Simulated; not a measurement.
# Effect of holes 2.0×10^22 cm⁻³ on HfO2

Take HfO$_{2}$ (space group P4_2/nmc, No. 137; a = 3.605 Å, c = 5.265 Å) as the base.

One thing is altered: 1.37 holes added to each cell, a density of 2.0×10^22 cm⁻³, with a uniform compensating background at fixed cell and a 300 K Fermi–Dirac width.

Computed with PBE, spin-orbit coupling left out, earlier PAW set. Γ-centred 13×13×9 mesh, Fermi–Dirac width 0.0259 eV.

| quantity | base | changed | shift |
|---|---|---|---|
| gap between the host's bands | 4.67 eV | 4.27 eV | -0.40 eV |
| largest internal atomic displacement | – | 0.299 Å | – |
| Fermi level relative to the doped band's edge (positive inside the band; to 0.05 eV) | – | +0.70 eV | – |

Charged cell with a jellium background: band edges are those of the host's band count, energies are not comparable with the neutral cell, and many-body gap narrowing is missing. Spin-orbit coupling, missing from the scalar runs, can matter with Hf. Stability against distortions was not tested. This is not the structure that HfO2 has at room temperature and ambient pressure.
